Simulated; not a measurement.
## Al$_{3}$Ni (space group Pnma, No. 62; non-magnetic; a cell from a computed database, its experimental status unchecked)

```xyz
16
Lattice="6.5831 0.0000 0.0000 0.0000 7.3168 0.0000 0.0000 0.0000 4.7691" Properties=species:S:1:pos:R:3 pbc="T T T"
Al     0.0642     1.8292     4.3628
Al     6.5189     5.4876     0.4063
Al     3.2273     5.4876     1.9782
Al     3.3558     1.8292     2.7909
Al     1.1271     3.2472     1.7436
Al     5.4560     4.0697     3.0255
Al     2.1644     4.0697     4.1282
Al     4.4187     3.2472     0.6409
Al     4.4187     0.4112     0.6409
Al     2.1644     6.9056     4.1282
Al     5.4560     6.9056     3.0255
Al     1.1271     0.4112     1.7436
Ni     5.7318     1.8292     2.1118
Ni     0.8513     5.4876     2.6573
Ni     4.1429     5.4876     4.4964
Ni     2.4402     1.8292     0.2727
```

Computed with PBEsol (PAW; 420 eV plane waves; no spin-orbit coupling). k-mesh 6×5×8 (Γ-centred); smearing 0.05 eV (Fermi–Dirac).

| Property | Value |
|---|---|
| Volume per atom | 14.36 Å³ |
| Density | 4.04 g/cm³ |
| Band gap | zero |
| Total energy | -1845.069 eV/atom (σ→0; compares only within this code and set-up) |

No phonon test of stability was made. Starting moments died away, wholly or in part, for the base; another magnetic solution may exist. The final runs are not spin-polarised.
